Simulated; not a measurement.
**The (100) surface of rock-salt PbTe in its 1x1 cell (cut with top plane Pb + Te, bottom plane Pb + Te), outermost plane spacing 3.29 Å in the ideal cut**

All values below come from PBE (plane waves to 420 eV, PAW).

Set-up: 14 atoms, Pb7Te7, 19.7 Å thick at the start; mesh 6x6x1; 0.025 eV smearing; dipole correction on; all atoms relaxed; start symmetry kept, larger cells not searched; no spin, no spin-orbit, no U.

```yaml
surface energy (mean of both faces): 0.16 J/m²
surface_energy_before_relaxation: 0.22 J/m²
ionisation potential (bulk valence edge below the top vacuum level): 4.73 eV
electron affinity (the ionisation potential less the bulk band gap): 3.90 eV
gap_of_the_slab_on_its_k_mesh: 0.89 eV
highest_filled_level_below_the_top_vacuum_level: 4.68 eV
energy_released_by_relaxation: 0.15 eV
cost: about 4 core-minutes (a rough figure)
```
